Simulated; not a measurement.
# hcp Ti (0 0 1) on zinc-blende BN (1 1 0) (film strained to the substrate, started from cuts of the bulks and a machine-learned relaxation)

A periodic stack without vacuum, hcp Ti (0 0 1) on zinc-blende BN (1 1 0) (film strained to the substrate, started from cuts of the bulks and a machine-learned relaxation): substrate slab B48N48, film Ti20, surface cells [[0, -2], [2, -1]] and [[1, -1], [3, 2]], film strained by -1.3 and +0.7 %, outermost planes BN/BN and Ti/Ti as cut, which need not be the usual terminations and can put a slab off its formula.

The start was prepared with a machine-learned potential, and the result is one local minimum, with the in-plane cell held and forces under 0.04 eV/Å; the film can end far from its bulk form.

Method: PBE (plane waves to 420 eV, PAW). Spin–orbit coupling is left out; the runs are not spin-polarised; PBE gaps are too small against experiment. Its k-point mesh 6×4×1, Fermi–Dirac width 0.05 eV.

- interface area: 37.2 Å²
- period: 24.78 Å
- gaps between the outermost planes at the two interfaces: 1.68 and 1.68 Å
- B–Ti contacts across the interfaces within 1.22 times the sum of covalent radii: 20, mean 2.49 Å
- N–Ti contacts across the interfaces within 1.22 times the sum of covalent radii: 12, mean 2.21 Å
- hole barrier (PBE): 1.64 eV
- electron barrier (PBE): 2.83 eV

```yaml
crystal:
  lattice:
    - [5.12628, -0.00003, 0.00923]
    - [2.56310, 7.24954, 0.04563]
    - [2.82182, 1.65185, 24.79154]
  atoms:
    - { symbol: B, position: [0.34020, 0.99173, 0.08620] }
    - { symbol: B, position: [0.83872, 0.99430, 0.08614] }
    - { symbol: B, position: [0.58919, 0.49285, 0.08660] }
    - { symbol: B, position: [0.09008, 0.48872, 0.08934] }
    - { symbol: B, position: [0.99224, 0.25108, 0.03851] }
    - { symbol: B, position: [0.48190, 0.25116, 0.03863] }
    - { symbol: B, position: [0.23411, 0.74572, 0.03701] }
    - { symbol: B, position: [0.74830, 0.74434, 0.03687] }
    - { symbol: B, position: [0.79398, 0.96727, 0.19064] }
    - { symbol: B, position: [0.29369, 0.96775, 0.19075] }
    - { symbol: B, position: [0.04329, 0.46776, 0.19141] }
    - { symbol: B, position: [0.54369, 0.46786, 0.19067] }
    - { symbol: B, position: [0.44175, 0.22941, 0.13947] }
    - { symbol: B, position: [0.94134, 0.22942, 0.13943] }
    - { symbol: B, position: [0.69194, 0.73080, 0.13896] }
    - { symbol: B, position: [0.19027, 0.73091, 0.13900] }
    - { symbol: B, position: [0.24857, 0.94214, 0.29432] }
    - { symbol: B, position: [0.74863, 0.94200, 0.29428] }
    - { symbol: B, position: [0.49869, 0.44201, 0.29429] }
    - { symbol: B, position: [0.99848, 0.44202, 0.29448] }
    - { symbol: B, position: [0.89600, 0.20474, 0.24268] }
    - { symbol: B, position: [0.39626, 0.20479, 0.24268] }
    - { symbol: B, position: [0.14614, 0.70490, 0.24254] }
    - { symbol: B, position: [0.64613, 0.70487, 0.24258] }
    - { symbol: B, position: [0.70352, 0.91644, 0.39781] }
    - { symbol: B, position: [0.20349, 0.91647, 0.39784] }
    - { symbol: B, position: [0.95342, 0.41639, 0.39778] }
    - { symbol: B, position: [0.45373, 0.41638, 0.39774] }
    - { symbol: B, position: [0.35105, 0.17929, 0.34611] }
    - { symbol: B, position: [0.85103, 0.17912, 0.34616] }
    - { symbol: B, position: [0.60103, 0.67924, 0.34610] }
    - { symbol: B, position: [0.10113, 0.67933, 0.34590] }
    - { symbol: B, position: [0.15740, 0.89108, 0.50146] }
    - { symbol: B, position: [0.65900, 0.89117, 0.50140] }
    - { symbol: B, position: [0.40928, 0.38993, 0.50098] }
    - { symbol: B, position: [0.90888, 0.38992, 0.50096] }
    - { symbol: B, position: [0.80609, 0.15312, 0.44978] }
    - { symbol: B, position: [0.30592, 0.15365, 0.44966] }
    - { symbol: B, position: [0.05612, 0.65400, 0.44899] }
    - { symbol: B, position: [0.55581, 0.65375, 0.44974] }
    - { symbol: B, position: [0.62547, 0.85550, 0.60345] }
    - { symbol: B, position: [0.11275, 0.85411, 0.60363] }
    - { symbol: B, position: [0.87198, 0.36182, 0.60176] }
    - { symbol: B, position: [0.36175, 0.36166, 0.60185] }
    - { symbol: B, position: [0.26135, 0.12576, 0.55419] }
    - { symbol: B, position: [0.76021, 0.12837, 0.55429] }
    - { symbol: B, position: [0.51107, 0.62723, 0.55380] }
    - { symbol: B, position: [0.01363, 0.62450, 0.55105] }
    - { symbol: N, position: [0.79335, 0.14389, 0.03301] }
    - { symbol: N, position: [0.29696, 0.13290, 0.03695] }
    - { symbol: N, position: [0.04881, 0.62525, 0.04135] }
    - { symbol: N, position: [0.54883, 0.63072, 0.03397] }
    - { symbol: N, position: [0.90034, 0.36864, 0.08807] }
    - { symbol: N, position: [0.40099, 0.36848, 0.08814] }
    - { symbol: N, position: [0.14953, 0.87048, 0.08618] }
    - { symbol: N, position: [0.65223, 0.87027, 0.08600] }
    - { symbol: N, position: [0.25422, 0.10458, 0.13907] }
    - { symbol: N, position: [0.75412, 0.10508, 0.13863] }
    - { symbol: N, position: [0.50334, 0.60690, 0.13848] }
    - { symbol: N, position: [0.00323, 0.60519, 0.14024] }
    - { symbol: N, position: [0.35638, 0.34255, 0.19104] }
    - { symbol: N, position: [0.85590, 0.34251, 0.19102] }
    - { symbol: N, position: [0.60611, 0.84289, 0.19069] }
    - { symbol: N, position: [0.10618, 0.84290, 0.19070] }
    - { symbol: N, position: [0.70873, 0.07974, 0.24249] }
    - { symbol: N, position: [0.20863, 0.07988, 0.24261] }
    - { symbol: N, position: [0.95845, 0.57980, 0.24291] }
    - { symbol: N, position: [0.45866, 0.58003, 0.24244] }
    - { symbol: N, position: [0.81102, 0.31695, 0.29442] }
    - { symbol: N, position: [0.31116, 0.31702, 0.29439] }
    - { symbol: N, position: [0.06119, 0.81713, 0.29421] }
    - { symbol: N, position: [0.56099, 0.81713, 0.29433] }
    - { symbol: N, position: [0.16357, 0.05429, 0.34612] }
    - { symbol: N, position: [0.66350, 0.05423, 0.34608] }
    - { symbol: N, position: [0.41367, 0.55428, 0.34598] }
    - { symbol: N, position: [0.91346, 0.55423, 0.34610] }
    - { symbol: N, position: [0.26603, 0.29145, 0.39782] }
    - { symbol: N, position: [0.76603, 0.29124, 0.39794] }
    - { symbol: N, position: [0.51586, 0.79156, 0.39794] }
    - { symbol: N, position: [0.01618, 0.79155, 0.39747] }
    - { symbol: N, position: [0.61830, 0.02877, 0.44968] }
    - { symbol: N, position: [0.11834, 0.02878, 0.44972] }
    - { symbol: N, position: [0.86833, 0.52860, 0.44939] }
    - { symbol: N, position: [0.36885, 0.52858, 0.44938] }
    - { symbol: N, position: [0.72103, 0.26518, 0.50180] }
    - { symbol: N, position: [0.22135, 0.26489, 0.50134] }
    - { symbol: N, position: [0.97144, 0.76610, 0.50015] }
    - { symbol: N, position: [0.47003, 0.76696, 0.50192] }
    - { symbol: N, position: [0.07079, 0.00426, 0.55441] }
    - { symbol: N, position: [0.57323, 0.00453, 0.55422] }
    - { symbol: N, position: [0.32380, 0.50378, 0.55233] }
    - { symbol: N, position: [0.82324, 0.50366, 0.55226] }
    - { symbol: N, position: [0.17559, 0.24275, 0.60336] }
    - { symbol: N, position: [0.66922, 0.25165, 0.60741] }
    - { symbol: N, position: [0.42663, 0.73884, 0.60646] }
    - { symbol: N, position: [0.93024, 0.73718, 0.59907] }
    - { symbol: Ti, position: [0.11118, 0.27896, 0.68325] }
    - { symbol: Ti, position: [0.52251, 0.46058, 0.67518] }
    - { symbol: Ti, position: [0.91924, 0.66866, 0.67660] }
    - { symbol: Ti, position: [0.32022, 0.85874, 0.68351] }
    - { symbol: Ti, position: [0.72036, 0.05200, 0.67972] }
    - { symbol: Ti, position: [0.41104, 0.23885, 0.77129] }
    - { symbol: Ti, position: [0.77634, 0.45044, 0.77300] }
    - { symbol: Ti, position: [0.19093, 0.63012, 0.77045] }
    - { symbol: Ti, position: [0.60684, 0.83995, 0.77460] }
    - { symbol: Ti, position: [0.99115, 0.04338, 0.77128] }
    - { symbol: Ti, position: [0.02154, 0.21440, 0.86916] }
    - { symbol: Ti, position: [0.44528, 0.42686, 0.86734] }
    - { symbol: Ti, position: [0.85182, 0.60524, 0.86989] }
    - { symbol: Ti, position: [0.22555, 0.81695, 0.86576] }
    - { symbol: Ti, position: [0.63754, 0.01844, 0.86932] }
    - { symbol: Ti, position: [0.30460, 0.21053, 0.95698] }
    - { symbol: Ti, position: [0.71369, 0.38774, 0.96534] }
    - { symbol: Ti, position: [0.10819, 0.59697, 0.96371] }
    - { symbol: Ti, position: [0.51590, 0.78987, 0.95705] }
    - { symbol: Ti, position: [0.92397, 0.98133, 0.96068] }
```
